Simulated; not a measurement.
Response to strain in Zr

Take Zr in the hcp (Mg type) structure (space group P6_3/mmc, No. 194; a = 3.230 Å, c = 5.179 Å; relaxed with 0.1 eV smearing) as the base. Axes: x lies along a and z along c of the hexagonal cell.

Strains are applied to the cell and any free atomic positions relax.

Calculations: PBE (plane waves to 420 eV, PAW, no spin-orbit coupling).

Notes on the quantities. energy relative to the base: free energy F; pressure: mean of the normal stresses, compression positive.

```tsv
case	energy relative to the base	pressure	volume per atom
base	0 meV/atom	0.0 GPa	23.40 Å³
uniaxial strain ε_xx = −3.00 %	?	2.8 GPa	22.70 Å³
uniaxial strain ε_xx = −1.50 %	+2.3 meV/atom	1.4 GPa	23.05 Å³
uniaxial strain ε_xx = −0.50 %	+0.2 meV/atom	0.5 GPa	23.28 Å³
uniaxial strain ε_xx = +0.50 %	+0.3 meV/atom	-0.5 GPa	23.52 Å³
uniaxial strain ε_xx = +1.00 %	+1.0 meV/atom	-0.9 GPa	23.64 Å³
uniaxial strain ε_xx = +1.50 %	+2.2 meV/atom	-1.3 GPa	23.75 Å³
uniaxial strain ε_xx = +2.00 %	?	?	23.87 Å³
uniaxial strain ε_xx = +2.50 %	+5.9 meV/atom	-2.2 GPa	23.99 Å³
uniaxial strain ε_xx = +3.00 %	+8.4 meV/atom	?	24.10 Å³
```

Problem. Fill in the withheld entries from the trend.

Solution. 
- uniaxial strain ε_xx = −3.00 %, energy relative to the base: +9.2 meV/atom
- uniaxial strain ε_xx = +2.00 %, energy relative to the base: +3.8 meV/atom
- uniaxial strain ε_xx = +2.00 %, pressure: -1.8 GPa
- uniaxial strain ε_xx = +3.00 %, pressure: -2.6 GPa

Whether these cells are dynamically stable was not tested. All final runs are without spin polarisation.

The program is a quantum-chemistry and plane-wave code.
